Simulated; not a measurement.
# O interstitial in rutile GeO2

Computed with PBE, PAW (plane waves to 420 eV). A 2×2×3 supercell of 72 sites was used; the energies come from a 2×2×2 shifted sampling of its zone. Site at the start: void with 4O nearest, no. 1. Energies of charged states are corrected for periodic images (point charge plus alignment at distant sites). Dielectric constants: PBE linear response of the host. Finite-size and sampling errors can reach tenths of an eV here.  Spin–orbit coupling is left out. Each state is the lowest found from its start.

The name describes the start; the neighbours show where the added atom ended.

```tsv
charge	moment (μB)	largest move off a lattice site (Å)	neighbours of the added atom at the end (Å)	image correction with alignment (eV)	above the lowest spin state (eV)
+1†	1.0	0.40	O 1.38, Ge 1.86, O 2.24, O 2.25, O 2.45	0.26	0.00
0	0.0	0.46	O 1.41, Ge 1.81, O 2.37, O 2.38, O 2.44	0.00	0.00
0	not spin-polarised	0.46	O 1.41, Ge 1.81, O 2.37, O 2.38, O 2.44	0.00	0.00
−1*	quenched	0.47	O 1.41, Ge 1.81, O 2.38, O 2.38, O 2.43	–	0.00
−2*	not spin-polarised	0.47	O 1.42, Ge 1.81, O 2.38, O 2.38, O 2.43	–	0.00
```

* At this level the carrier isn't localised at the defect: at charge −1 electrons occupy the conduction band; at charge −2 electrons occupy the conduction band. No level is given for such a state. PBE's gap for the host is only 1.23 eV, far below the real one, so this doesn't show that the defect has no deep acceptor level: PBE's conduction band may lie too low and take the electrons first.

† Not settled in this cell, so no level is given: charge +1: level within 0.1 eV of a band edge or past it.

Starting moments that weren't kept: charge 0 began with 2 μB and ended with 0.0; charge −1 began with 1 μB and ended with 0.0.

No other site or start that was run ended lower by more than 0.1 eV.

Flagged in the runs: a doubtful potential alignment, a host whose relaxation on this sampling wasn't shown to rest, a strain field that reaches the edge of the cell.
